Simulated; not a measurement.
Consider Ga₂O₃ (space group C2/m, No. 12; a = 12.278 Å, b = 3.047 Å, c = 5.810 Å, α = 90.00°, β = 103.72°, γ = 90.00°).

Level of theory: Kohn–Sham DFT with the PBEsol functional, run with PAW and 420 eV plane waves, no SOC.

For the base:

| Property | Result |
|---|---|
| Gap character | indirect, k = (0.455, -0.455, -1/2) in the run's primitive reciprocal basis → Γ |
| Band gap | 2.22 eV |
| Volume per atom | 10.56 Å³ |

Now apply this change: Al takes the place of Ga on all its sites; the structure is relaxed again.

Question: How does this affect the gap character, band gap and volume per atom?

Answer: The gap character becomes indirect, M₂ → Γ (base: indirect, k = (0.455, -0.455, -1/2) in the run's primitive reciprocal basis → Γ); the band gap increases by 2.32 eV to 4.54 eV; the volume per atom falls by 1.14 Å³ (10.56 Å³ → 9.42 Å³).

Whether these cells are dynamically stable was not tested.
